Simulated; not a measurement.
Base system: BaZrO₃ in the cubic perovskite structure (space group Pm-3m, No. 221; a = 4.227 Å). Axes: x, y, z lie along the cube axes.

(Cell as relaxed with PBE.)

Levels (PAW): PBE (420 eV, spin-orbit coupling left out); r2SCAN (500 eV, scalar-relativistic without spin-orbit coupling).

Each level relaxes its own structure.

```tsv
base	PBE	r2SCAN
volume per atom	15.11 Å³	14.87 Å³
lattice parameter a	4.227 Å	4.205 Å
band gap	3.18 eV	3.73 eV
```

Perturbation: tensor shear ε_xz = +0.82 % (engineering shear γ = 0.0164); the atoms relax in the strained cell.

```csv
quantity,PBE,r2SCAN
smallest direct gap,3.32 eV,…
band gap,3.11 eV,…
"pressure (mean of the normal stresses, compression positive)",0.01 GPa,…
shift of the gap caused by the change,-0.07 eV,…
```

**Question.** What does r2SCAN give?

**Answer.** 
- smallest direct gap, r2SCAN: 3.87 eV
- band gap, r2SCAN: 3.66 eV
- pressure (mean of the normal stresses, compression positive), r2SCAN: 0.02 GPa
- shift of the gap caused by the change, r2SCAN: -0.07 eV

PBE's smallest direct gap lies 0.55 eV below r2SCAN's; PBE's band gap lies 0.55 eV below r2SCAN's; the two agree on the shift of the gap caused by the change. Neither level is exact; r2SCAN is the comparison here, not a measurement.

Stability against distortions was not tested.
